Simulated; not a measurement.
## Pressure series in CsPbCl3

Base system: CsPbCl₃ in the cubic perovskite structure (space group Pm-3m, No. 221; a = 5.619 Å).

Cell and atoms are relaxed at each pressure.

The values are results of PBEsol (PAW, scalar-relativistic without spin-orbit coupling), not measurements.

| pressure (GPa) | volume per atom (Å³/atom) |
|---|---|
| -2 | 39.272 |
| -1 | 37.085 |
| 0 | 35.477 |
| 0.3 | 35.064 |
| 0.7 | 34.553 |
| 1.5 | 33.639 |
| 5 | 30.761 |
| 7.5 | ? |
| 10 | 28.126 |

### Question
Fit the third-order Birch–Murnaghan form P(V) = (3B₀/2)[(V₀/V)^(7/3) − (V₀/V)^(5/3)]·[1 + (3/4)(B₀′ − 4)((V₀/V)^(2/3) − 1)] (squares taken in P) to the rows shown and predict the withheld row.

### Answer
Least squares on the printed values gives V₀ = 35.480 Å³/atom, B₀ = 25.0 GPa, B₀′ = 4.6; this predicts 29.294 Å³/atom, and the run gives 29.298 Å³/atom, 0.004 higher.

Load acts through the strain it causes; cell and atoms are relaxed under it. Whether these cells are dynamically stable was not tested. No other phases were tried under pressure. Many cubic perovskites are stable only at high temperature; tilts and polar distortions were not tested. This is not the structure that CsPbCl3 has at room temperature and ambient pressure.
